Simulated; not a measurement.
A computed series for V4GeS8: response to strain

Consider V4GeS8 (space group F-43m, No. 216; a = 9.5148 Å; ferromagnetic; a cell from a computed database, its experimental status unchecked). Axes: x, y, z lie along the cube axes.

Strains are applied to the cell and any free atomic positions relax; under biaxial strain the out-of-plane vector relaxes too.

Calculations: PBEsol (PAW, no spin-orbit coupling).

Notes on the quantities. pressure: mean of the normal stresses, compression positive.

| change | space group | pressure | largest site moment | shortest interatomic distance |
|---|---|---|---|---|
| base | F-43m (No. 216) | 0.0 GPa | 0.37 μB | 2.254 Å |
| biaxial strain −3.08 %, plane normal [001], relaxed out of plane | I-4m2 (No. 119) | 3.9 GPa | 0.32 μB | 2.241 Å |
| biaxial strain −0.31 %, plane normal [110], relaxed out of plane | Imm2 (No. 44) | 0.1 GPa | 0.46 μB | 2.252 Å |
| isotropic strain −2.63 % | F-43m (No. 216) | 8.3 GPa | 0.28 μB | 2.210 Å |
| tensor shear ε_xz = −0.60 % | Imm2 (No. 44) | 0.0 GPa | 0.48 μB | 2.252 Å |

The magnetic state is the one reached from the starting moments; the real material's order can differ, and small cells can't hold many antiferromagnetic ones. Whether these cells are dynamically stable was not tested. The base started in F222 and relaxed to F-43m at this level.
